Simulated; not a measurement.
System: BeSO4 (I-4, No. 82). Method: PBE-D3(BJ) (plane waves, PAW).

Settings: plane-wave cutoff 500 eV, 12×12×12 k mesh, Fermi–Dirac smearing 0.05 eV, scalar-relativistic PAW data made under PBE.

Cell (relaxed at this level):

```cif
data_Be2O8S2
_chemical_formula_sum 'Be2 S2 O8'
_space_group_name_H-M_alt 'I-4'
_space_group_IT_number 82
_space_group_name_Hall 'I -4'
_cell_length_a 4.48427
_cell_length_b 4.48427
_cell_length_c 6.95511
_cell_angle_alpha 90.000
_cell_angle_beta 90.000
_cell_angle_gamma 90.000
loop_
_atom_site_label
_atom_site_type_symbol
_atom_site_symmetry_multiplicity
_atom_site_Wyckoff_symbol
_atom_site_fract_x
_atom_site_fract_y
_atom_site_fract_z
_atom_site_occupancy
Be1 Be 2 d 0.50000 0.00000 0.25000 1
S1 S 2 a 0.00000 0.00000 0.00000 1
O1 O 8 g 0.35747 0.26581 0.37989 1
```
(The calculation used a cell of 6 atoms; values per cell refer to that cell.)

### Question
Estimate the band gap that the calculation returns.

### Answer

* **band gap**: 7.01 eV (on the SCF k mesh)

Computing time: roughly 3 core-minutes.
